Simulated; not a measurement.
**A computed series for WC: element substitutions**

The parent structure is WC (space group P-6m2, No. 187; a = 2.898 Å, c = 2.828 Å).

Each row replaces one element on all its sites; cell and atoms are relaxed.

Level of theory: plane-wave PAW DFT at the PBEsol level (unnamed code 420 eV), without spin-orbit coupling.

| case | volume per atom | c/a ratio |
|---|---|---|
| base | 10.29 Å³ | 0.976 |
| W → Ta | 11.31 Å³ | 0.946 |
| C → Si | 14.66 Å³ | 1.130 |
| C → Ir | 17.65 Å³ | 0.696 |
| C → Pb | 19.49 Å³ | 1.402 |

Swap products start from the parent's structure and symmetry; they can be hypothetical, and stability was not tested. No spin polarisation was allowed, although an electron count is odd.
